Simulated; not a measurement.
Base system: PbO (space group P4/nmm, No. 129; a = 4.034 Å, c = 4.994 Å; layered, stacked along the Cartesian z axis). Axes: x, y, z lie along a, b, c of the conventional cell.

Calculations: DFT with PBE-D3(BJ), PAW potentials and a 420 eV plane-wave cutoff, no spin-orbit coupling.

One thing is altered: uniaxial strain ε_xx = −1.20 %, all other strain components held at zero, atoms relaxed at fixed cell.

Question: Predict the stress tensor and what it implies for the stiffness.

Answer: Stress of the strained cell less that of the base (GPa, compression positive):
```
   0.80    0.00    0.00
   0.00    0.80    0.00
   0.00    0.00    0.19
```

Then −Δσ_ii/ε with ε = -0.0120 gives relaxed-ion elastic constants: C11 ≈ 67 GPa and C12 ≈ 66 GPa.

No phonon test of stability was made. The D3 term's C6 switches between coordination references near this geometry, which can add small steps to energies.
